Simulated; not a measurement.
## Point defect Cl_K in KCl (Fm-3m)

Calculation: PBE, PAW (plane waves to 420 eV). Cell: 64 sites, 2×2×2 repeats of a cell of 8 atoms; final energies on a 2×2×2 shifted mesh. Site at the start: the K site. Finite-size correction: monopole term and site-potential alignment. Dielectric constants: PBE linear response of the host. Host gap at this level: 5.05 eV. These values are not converged in cell size to better than tenths of an eV. Levels are measured in PBE's own, too narrow, gap. Spin–orbit coupling is left out. Each state is the lowest found from its start.

Formation energies E_f are given with the Fermi level at the valence-band maximum. Chemical conditions: Cl-rich (Δμ(Cl) = 0.00 eV, Δμ(K) = -4.00 eV; only phases computed here count, gases as isolated molecules at 0 K); K-rich (Δμ(Cl) = -4.00 eV, Δμ(K) = 0.00 eV; only phases computed here count, gases as isolated molecules at 0 K). Reference phases: Cl: Cl2 molecule in a box, K: bcc K.

In at least one state atoms left their starting sites on relaxation (a large move, or an atom on the emptied site), so the name describes the start.

Charges with a result: +2, +1, 0, −1. Others weren't obtained, and one of them could lie lower, also by skipping a charge.

| charge | moment (μB) | point group | largest move off a lattice site (Å) | image correction with alignment (eV) | E_f, Cl-rich (eV) | E_f, K-rich (eV) |
|---|---|---|---|---|---|---|
| +2† | not spin-polarised | – | 0.92 | 0.77 | – | – |
| +1† | 1.0 | – | 1.05 | 0.22 | – | – |
| 0 | not spin-polarised | C4v | 1.36 | 0.00 | 0.95 | 8.94 |
| −1 | 1.0 | near Cs | 1.64 | 0.29 | 2.32 | 10.32 |

† Not settled in this cell, so no level is given: charge +2: a level filled in part, carriers not clearly localised, level within 0.1 eV of a band edge or past it; charge +1: a level filled in part, level within 0.1 eV of a band edge or past it.

Point groups are those of the whole cell at tolerances of 0.03 and 0.1 Å ("near" where only the looser one holds); none is given for unsettled states.

Transition levels above the valence-band maximum: ε(0/−1) = 1.38 eV. With a charge missing or unsettled, these needn't be thermodynamic levels.

Flagged in the runs: a doubtful potential alignment.

All states together cost about 15 core-hours (a rough figure).
